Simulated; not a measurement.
Here is the system:

End structure of silicon (111): free slab of 12 atomic planes, H on every dangling bond of both faces:

```
CELL_PARAMETERS angstrom
      3.86787     0.00000     0.00000
     -1.93394     3.34968     0.00000
      0.00000     0.00000    36.00000
ATOMIC_POSITIONS crystal
  Si 0.00000 0.00000 0.27061
  Si 0.33333 0.66667 0.29177
  Si 0.33333 0.66667 0.35747
  Si 0.66667 0.33333 0.37942
  Si 0.66667 0.33333 0.44519
  Si 0.00000 0.00000 0.46711
  Si 0.00000 0.00000 0.53289
  Si 0.33333 0.66667 0.55481
  Si 0.33333 0.66667 0.62058
  Si 0.66667 0.33333 0.64253
  Si 0.66667 0.33333 0.70823
  Si 0.00000 0.00000 0.72939
  H  0.00000 0.00000 0.22880
  H  0.00000 0.00000 0.77120
```

Slab: 14 atoms, 19.5 Å thick at the start with caps and adatoms; k 9x9x1, smearing 0.025 eV, dipole-corrected; all atoms relaxed; start symmetry kept, larger cells not searched; no spin, no spin-orbit, no U.

**Question.** What highest filled level below the top vacuum level does PBE give?

**Answer.** 4.73 eV

**Question.** Predict the gap of the slab on its k-mesh from PBE.

**Answer.** 0.86 eV
